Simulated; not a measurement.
**Defect calculation: C on the N site in metastable TaN (P-6m2)**

Calculation: PBE, PAW (plane waves to 420 eV). Details: 96-site cell; 4×4×3 shifted k-points; start: the N site; no spin–orbit coupling; finite-size errors of tenths of an eV; the relaxation kept the symmetry of the starting site; flagged in the runs: a host that isn't quite at rest in this cell.

Neighbours after relaxation, in Å: of the C atom: Ta 2.23, Ta 2.23, Ta 2.23, Ta 2.23, Ta 2.23, Ta 2.23.

Formation energies E_f are those of the neutral cell. Chemical conditions: Ta-richest allowed (Δμ(N) = -1.79 eV, Δμ(C) = -0.91 eV, bounded by Ta2N (P-31m), Ta2C (P-3m1); only phases computed here count, gases as isolated molecules at 0 K). Reference phases: C: graphite, N: N2 molecule in a box.

| charge | moment (μB) | largest move off a lattice site (Å) | E_f, Ta-richest allowed (eV) |
|---|---|---|---|
| 0 | not spin-polarised | 0.01 | 0.51 |

Flagged in the runs: a host that isn't quite at rest in this cell.

All states together cost very roughly 50 core-minutes.
